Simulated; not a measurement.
Given:

```xyz
2
Lattice="0.0000 2.4474 2.3360 2.4474 0.0000 2.3360 2.4474 2.4474 0.0000" Properties=species:S:1:pos:R:3 pbc="T T T"
Y      0.0000     0.0000     0.0000
N      2.4474     2.4474     2.3360
```

All values below come from PBE, rigid bands (plane waves, PAW, scalar-relativistic). Condition of this run: uniaxial stress along [001] of 15 GPa (compression positive) (the target of the relaxation). How the cell was made: cell and atoms relaxed with PBEsol, then loaded as said.

Problem. Is this a good metal at this level?

Solution. No. No gap shows, but r2SCAN opens one on the same cell, so the missing gap may be the functional's error (that test had no spin-orbit coupling). N(E_F) = 0.026 states/eV a cell at 300 K and the Drude plasma energy along the best axis is 0.53 eV, several times under that of a simple or noble metal.

Spin-orbit coupling is left out; it can open or close a small gap.
